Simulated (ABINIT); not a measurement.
Convergence tests of the plane-wave cutoff on hcp Hf with two potential files (P-3m1 with one atom displaced, 2 atoms in the cell)

```yaml
crystal:
  lattice:
    - [1.60298, -2.77643, 0.00000]
    - [1.60298, 2.77643, 0.00000]
    - [0.00000, 0.00000, 5.07525]
  atoms:
    - { symbol: Hf, position: [0.33333, 0.66667, 0.25985] }
    - { symbol: Hf, position: [0.66667, 0.33333, 0.75000] }
```

Base method: PBE, norm-conserving pseudopotentials (PseudoDojo nc-sr-05 PBE standard) (plane waves; ABINIT).

Base settings: pseudos = [Hf.upf]; ecut = 58 Ry; ixc = 11; occopt = 3; tsmear = 0.1 eV; ngkpt = 4 4 3; nshiftk = 1; shiftk = 0 0 0; potentials = PseudoDojo nc-sr-05 PBE standard; nband = 17.

The count of work is k-points × plane waves × bands × iterations; it is no time. Core times come from one kind of shared machine, to one figure; runs under 30 s give none.

**The plane-wave cutoff**

The second cell is the first with its lattice scaled by 0.98.

The mesh stays at the base's, so the ladder's end is converged at best in this setting alone.

Only quantities that move along the ladder and can be compared are tabulated.

```csv
ecut,free energy less the last step's (meV/atom),energy of the compressed cell less the first (meV/atom),pressure (GPa),largest difference of a force vector from the last step's (eV/Å),count of work / last
20 Ry,4180.41,70.88,-48.51,0.032,0.050
26 Ry,1895.45,22.61,-33.30,0.007,0.072
32 Ry,711.90,39.88,-19.12,0.001,0.11
40 Ry,131.42,34.86,-5.67,0.001,0.15
58 Ry,1.32,33.35,0.36,0.000,0.27
140 Ry,0.00,33.36,0.37,0.000,1.0
```

Coarsest ecut that holds the forces within 0.005 eV/Å of the last step, with all finer ones: 32 Ry, at 0.11 of the last step's count of work; the step before is off by 0.007 eV/Å.

Coarsest ecut that holds the pressure within 0.05 GPa of the last step, with all finer ones: 58 Ry, at 0.27 of the last step's count of work; the step before is off by 6.0 GPa.

Coarsest ecut that holds the energy of the compressed cell less the first within 0.5 meV/atom of the last step, with all finer ones: 58 Ry, at 0.27 of the last step's count of work; the step before is off by 1.5 meV/atom.

At the lowest cutoff the pressure lies 48.9 GPa under the last step's, the usual sign of Pulay stress in an incomplete plane-wave basis.

**The cutoff for other potential files**

Level: DFT, PBE, plane waves, norm-conserving pseudopotentials (PseudoDojo nc-sr-05 PBE stringent).

In this ladder: nband = 34; potentials = PseudoDojo nc-sr-05 PBE stringent.

The second cell is the first with its lattice scaled by 0.98.

The mesh stays at the base's, so the ladder's end is converged at best in this setting alone.

Only quantities that move along the ladder and can be compared are tabulated.

| ecut | free energy less the last step's (meV/atom) | energy of the compressed cell less the first (meV/atom) | pressure (GPa) | largest difference of a force vector from the last step's (eV/Å) | count of work / last | core time / last (rough) |
|---|---|---|---|---|---|---|
| 60 Ry | 198863.97 | -166.05 | -4132.03 | 0.342 | 0.25 | 0.2 |
| 92 Ry | 6846.35 | 0.37 | -435.47 | 0.023 | 0.40 | 0.6 |
| 112 Ry | 171.25 | 37.56 | -20.85 | 0.001 | 0.57 | 0.9 |
| 158 Ry | 0.00 | 32.41 | 0.32 | 0.000 | 1.0 | 1 |

Coarsest ecut that holds the energy of the compressed cell less the first within 2 meV/atom: not settled: the last two steps still differ by 5.2 meV/atom, over half the tolerance, so the ladder does not show it.

Coarsest ecut that holds the free energy within 5 meV/atom: not settled: the last two steps still differ by 170 meV/atom, over half the tolerance, so the ladder does not show it.

Coarsest ecut that holds the forces within 0.01 eV/Å of the last step, with all finer ones: 112 Ry; the step before is off by 0.023 eV/Å.

At the lowest cutoff the pressure lies 4130 GPa under the last step's, the usual sign of Pulay stress in an incomplete plane-wave basis.

On the base run: the starting cell has typed, rounded lattice constants, without a prior relaxation at this level. Its lattice was rescaled by up to half a per cent. One atom was moved a little off its site on purpose. Without a gap this mesh is coarse (it stands for a supercell whose shortest vector is 13 Å).
